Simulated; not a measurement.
# Unnamed-code run on SiO2 (P4_2/mnm, 6 atoms in the cell): self-consistent single point

Method of the run: PBE0, PAW files made with PBE (plane waves; the unnamed code).

This input was run:

Unnamed-code input:
```yaml
# SiO2
crystal:
  lattice:
    - [4.269999, 0.000000, 0.000000]
    - [0.000000, 4.269999, 0.000000]
    - [0.000000, 0.000000, 2.716923]
  atoms:
    - { symbol: Si, position: [0.500000, 0.500000, 0.500000] }
    - { symbol: Si, position: [0.000000, 0.000000, 0.000000] }
    - { symbol: O, position: [0.693160, 0.693160, 0.000000] }
    - { symbol: O, position: [0.306840, 0.306840, 0.000000] }
    - { symbol: O, position: [0.806840, 0.193160, 0.500000] }
    - { symbol: O, position: [0.193160, 0.806840, 0.500000] }
basis:
  ecutwfc: 420.0 eV
kpoints:
  mp_grid:
    grid: [5, 5, 8]
hamiltonian:
  xc: pbe0
  pseudopotentials:
    paw: { folder: ./paw }
    kind: paw
scf:
  occupations:
    method: fixed
output:
  forces: true
  eigenvalues: true
  stress: true
```

Output (repeated stretches shortened):

```
WARN output.stress: scf.convergence.dr2_threshold = 1e-7 eV (the SCF's general default) is looser than the 6e-10 eV advised for a printed stress (1e-10 eV for …
WARN output.stress: scf.exx.energy_threshold = 1e-6 eV is looser than the 6e-8 eV advised for a stress under a hybrid functional (1e-8 eV for each atom of the …
WARN dft: RAYON_NUM_THREADS=1 ignored (pool sized by the plan → 1); use --threads N
Pseudopotentials: kind: paw
Pseudopotential: Si, paw, valence charge 4
Pseudopotential: O, paw, valence charge 6
davidson cushion auto → on  (no smearing: the cushion is to keep the highest requested band from converging to the state above it …
Crystal: 6 atoms, lattice volume = 49.537 Å³
Basis set: ecut = 420 eV, 977 PW (Γ), exchange–correlation on 60×60×40 points (8 copies of the dense FFT grid, shifted against one another)
Bands: 22, of which v1, the nominal top of the filled ones, is band 16 counted from 1 (15 counted from 0)
Symmetry: 16 space group operations
Space group: P42/mnm (ITA 136), of the structure as read, at distance tolerance 3.7e-5 Å
k-points: 30 of 200
PAW frozen core: Si, regenerated for the run's functional, and the local potential with it
PAW frozen core: O, regenerated for the run's functional, and the local potential with it
Initial density: superposition of atomic densities (chi_scale 0.1, normalization cell, long waves kept (reshape's long-wave potential 0.00 eV rms))
Initial wavefunctions: pseudopotential atomic-orbital guess
Eigensolver: davidson
Functional: x = pbe(κ = 0.804, μ = 0.2195149727645171), c = pbe(β = 0.06672455060314922), warm-up for x = 0.75 pbe(κ = 0.804, μ = 0.2195149727645171) + 0.25 exact, c = pbe(β = 0.06672455060314922)
   [... inner SCF lines left out ...]
SCF 1 stopped early in 4 iterations: F = -3547.029095 eV  dr2 = 1.62e-3
Functional: x = 0.75 pbe(κ = 0.804, μ = 0.2195149727645171) + 0.25 exact, c = pbe(β = 0.06672455060314922)
Exchange kernel: α = 0.2500, full range, Wigner–Seitz truncation, v(0) = 15808.9482 eV·Å³, q-mesh 5×5×8, nearest image of the exchange supercell L = 21.35 Å, …
SCF 2 stopped early in 5 iterations: F = -3548.376059 eV  dr2 = 3.97e-6
hybrid outer 1: dexx = +1.452e-2 eV, tail = 3.13e-5 eV
Exchange kernel: α = 0.2500, full range, Wigner–Seitz truncation, v(0) = 15808.9482 eV·Å³, q-mesh 5×5×8, nearest image of the exchange supercell L = 21.35 Å, …
SCF 3 converged in 4 iterations: F = -3548.376192 eV  dr2 = 2.58e-9
hybrid outer 2: dexx = +3.490e-7 eV, tail = 1.23e-8 eV, Δε = 2.53e-3 eV (about 6.77e-5 eV left of the loop's levels), ΔF = 4.37e-4 eV/Å (tail 1.68e-4)
the search or the solves at the SCF's close seem to have found levels that the self-consistency loop had missed (the run counts 2) …
hybrid SCF converged: 2 outer / 9 inner (+4 warm-up), last move |dexx| = 3.49e-7 eV, tail = 1.23e-8 eV
Stability not checked (fock_operator)
Free energy (F): -3548.376192 eV
Frozen-core exchange: fock
Harris-Foulkes:  -3548.376192 eV  (|F-HF|=2.19e-9)
Internal energy: -3548.376192 eV  (E = F + TS)
E sigma→0 (E₀):  -3548.376192 eV
Fermi energy:    7.781953 eV
--- Per-component energies (eV) ---
  E_band       = -29.260018
  E_kinetic    = 782.892608
  E_local      = -1244.824573  (includes V_loc(G=0)·N_el)
  E_nonlocal   = 242.067201
  E_hartree    = 455.922023
  E_xc         = -311.827039
  E_vxc        = -361.519579  (∫ρ·V_xc dr)
  E_exx        = -105.144427  (= α·E_x^exact, valence–valence)
  E_paw        = -1664.385702  (= ΣΔE_a)
  E_vpaw       = -149.431648  (= ΣTr[D̂ρ^β])
  E_aug_tail   = 0.003160  (compensation charges beyond the density's cutoff)
  E_ewald      = -1702.864965
  E_core_change = -0.214479  (= ΣΔE_core)
  E_smearing   = -0.000000  (= −TS)
  E_closure    = -0.000000  (closes the sum)
  Σ components = -3548.376192   (vs F -3548.376192, Δ=0.00e0)
--- Forces (eV/Å), atoms counted from 1 ---
  atom   1  Si    -0.00000000    -0.00000000     0.00000000
  atom   2  Si    -0.00000000     0.00000000     0.00000000
  atom   3  O     -0.24169299    -0.24169299     0.00000000
  atom   4  O      0.24169299     0.24169299     0.00000000
  atom   5  O      0.24169299    -0.24169299     0.00000000
  atom   6  O     -0.24169299     0.24169299     0.00000000
  max |Σ_I F_I| component: 1.39e-16 eV/Å
--- Stress (GPa, compression-positive) ---
      -17.203236       0.000000       0.000000
        0.000000     -17.203236       0.000000
        0.000000       0.000000     -21.922380
  P = ⅓ Tr σ = -18.7763 GPa (-187.763 kbar)
  The stress holds the Pulay correction. Without it, at fixed plane waves, as pw.x and ABINIT print it: P = -19.1095 GPa
--- Band table (eV; the first three rows and the last of 30) ---
  k-point 0: bands = ["-15.7683", "-12.2861", "-12.2861", "-12.0665", "-3.1752", "1.4768", "1.4768", "1.6835", "2.5736", "2.9421", "4.9194", "4.9194", "5.4333", "7.0137", "7.0137", "7.7820", "15.1770", "17.0646", "18.7071", "18.7071", "21.5623", "22.1044"]
  k-point 1: bands = ["-15.5638", "-12.1838", "-12.1838", "-12.0475", "-3.0898", "1.6608", "1.6608", "1.9129", "2.0180", "2.6318", "4.2131", "4.2131", "4.6628", "6.8640", "6.8640", "7.6019", "15.9817", "18.1435", "19.6181", "19.6181", "20.7384", "23.0268"]
  k-point 2: bands = ["-14.9791", "-12.0893", "-11.9221", "-11.9221", "-2.8961", "1.1544", "1.4280", "2.1776", "2.1776", "2.5778", "2.7713", "2.7713", "3.4665", "6.3825", "6.3825", "7.0317", "17.3302", "20.1284", "20.4527", "21.5364", "21.5364", "24.1899"]
  k-point 29: bands = ["-12.8970", "-12.8671", "-11.7412", "-11.6924", "-2.9343", "-2.7225", "-0.1428", "-0.0727", "2.1478", "3.2773", "3.5376", "4.5231", "5.8262", "5.9032", "6.1188", "6.3194", "17.3424", "17.3966", "21.2099", "21.4135", "22.1471", "22.3955"]…
```

The run converged, with 13 iterations in all over 3 SCF loops.

The starting cell comes from a database of computed structures (which also holds hypothetical and non-ambient phases and stackings), without a prior relaxation at this level. Its lattice was rescaled by a random factor within 2.5 % of one. With a pressure of about -19 GPa the cell is away from its equilibrium volume at this level. The unnamed code's pressure includes its estimate of the finite-basis (Pulay) stress.

Cost on one core of a shared machine: roughly 50 s.
